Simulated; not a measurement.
Base system: KNbO₃ in the cubic perovskite structure (space group Pm-3m, No. 221; a = 4.0264 Å).

Calculations: PBE, no spin-orbit coupling.

One change was made to it. Results:

The band gap increases by 0.05 eV to 1.58 eV; the volume per atom decreases by 0.312 Å³ to 12.74 Å³; the smallest direct gap increases by 0.044 eV, from 2.18 eV to 2.23 eV.

What was done to the base?
A. pressure 0.9 GPa
B. pressure 4.5 GPa
C. pressure 15 GPa

B, pressure 4.5 GPa. For comparison, the volume per atom in the other runs: pressure 15 GPa gives 12.14 Å³; pressure 0.9 GPa gives 12.99 Å³.

Load acts through the strain it causes; cell and atoms are relaxed under it. No phonon test of stability was made. No other phases were tried under pressure. Many cubic perovskites are stable only at high temperature; tilts and polar distortions were not tested. This is not the structure that KNbO3 has at room temperature and ambient pressure.
